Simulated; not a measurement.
Take Lu in the hcp (Mg type) structure (space group P6_3/mmc, No. 194; a = 3.506 Å, c = 5.482 Å; relaxed with 0.1 eV smearing) as the base. Axes: x lies along a and z along c of the hexagonal cell.

Method: Kohn–Sham DFT with the PBE functional, run with PAW and 420 eV plane waves, without spin-orbit coupling.

Before the change:

```
Property                        Result
-----------------------------  -------
Pressure                       0.0 GPa
Shortest interatomic distance  3.407 Å
Band gap                          zero
```

One thing is altered: the symmetric strain tensor [0.0000 -0.0031 -0.0098; -0.0031 -0.0021 0.0179; -0.0098 0.0179 -0.0034]; the atoms relax in the strained cell.

**Question.** How does this affect the energy relative to the base, pressure, shortest interatomic distance and band gap?

**Answer.** The energy rises by 5.0 meV/atom; the pressure (mean of the normal stresses, compression positive) goes from zero to 0.3 GPa; the shortest interatomic distance shrinks by 0.0646 Å to 3.343 Å; the band gap is still zero.

Stability against distortions was not tested.
